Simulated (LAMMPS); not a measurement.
Amorphous carbon quenched from the melt at fixed density: one run of 64 atoms per density, cooled from 5500 K to 300 K at 5e13 K/s. Energies are after relaxation at that density.

Computed with classical MD, pair style airebo 3.0 1 1, file CH.airebo; code LAMMPS.

```csv
density (g/cm³),coordination number,first peak of g(r),most common C-C-C angle,energy above diamond
1.8,2.94 (counted to 1.98 Å),"1.46 Å, height 9.8","at the 3° bin centred on 118.5°, after smoothing over three bins (mean of all 120°)",0.385 eV/atom
2,2.97 (counted to 1.94 Å),"1.45 Å, height 9.3","at the 3° bin centred on 115.5°, after smoothing over three bins (mean of all 119°)",0.331 eV/atom
2.2,3.03 (counted to 1.94 Å),"1.43 Å, height 7.6","at the 3° bin centred on 118.5°, after smoothing over three bins (mean of all 119°)",0.275 eV/atom
2.4,3.06 (counted to 1.86 Å),"1.42 Å, height 7.0","at the 3° bin centred on 115.5°, after smoothing over three bins (mean of all 118°)",0.264 eV/atom
```

Caution: cells this small, cooled this fast and run once each, leave scatter between rows, so small differences (as in the most common angle) are no trend. All four glasses are under tension at 300 K, from about -13 GPa at the lowest density to -6 GPa at the highest.

Caution: the crystal lost its order only once it was widened to these densities.

Caution: at ambient pressure real C sublimes or decomposes before or as it melts, so this liquid is the model's.
